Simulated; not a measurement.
Results of G0W0@PBEsol+SOC (plane waves, hard PAW, contour deformation, complete-basis limit, spin–orbit shift from PBEsol) for Na3HSe (model structure, started from the Li3OCl type, Pm-3m, No. 221, 5 atoms in the cell).

Run with largest k mesh 6×6×6 (not extrapolated in the mesh).

Cell (relaxed with PBEsol):

```cif
data_HNa3Se
_chemical_formula_sum 'Na3 H1 Se1'
_space_group_name_H-M_alt 'Pm-3m'
_space_group_IT_number 221
_space_group_name_Hall '-P 4 2 3'
_cell_length_a 5.39826
_cell_length_b 5.39826
_cell_length_c 5.39826
_cell_angle_alpha 90.000
_cell_angle_beta 90.000
_cell_angle_gamma 90.000
loop_
_atom_site_label
_atom_site_type_symbol
_atom_site_symmetry_multiplicity
_atom_site_Wyckoff_symbol
_atom_site_fract_x
_atom_site_fract_y
_atom_site_fract_z
_atom_site_occupancy
Na1 Na 3 c 0.00000 0.50000 0.50000 1
H1 H 1 a 0.00000 0.00000 0.00000 1
Se1 Se 1 b 0.50000 0.50000 0.50000 1
```

Question: Estimate the band gap that the calculation returns.

Answer: 
band gap: 3.12 eV

Note: spin–orbit coupling enters as the shift of the gap found with a semilocal functional; the relaxation could raise the start's symmetry but not lower it, so the cell can be a saddle point.

The computed numbers hold no vibrational or temperature effects.

Computing time: around 110 core-minutes (rough).

A model structure was made by putting elements into a prototype or built by hand; it is no filed structure, need not be a known phase, and can be a saddle point held by its symmetry.
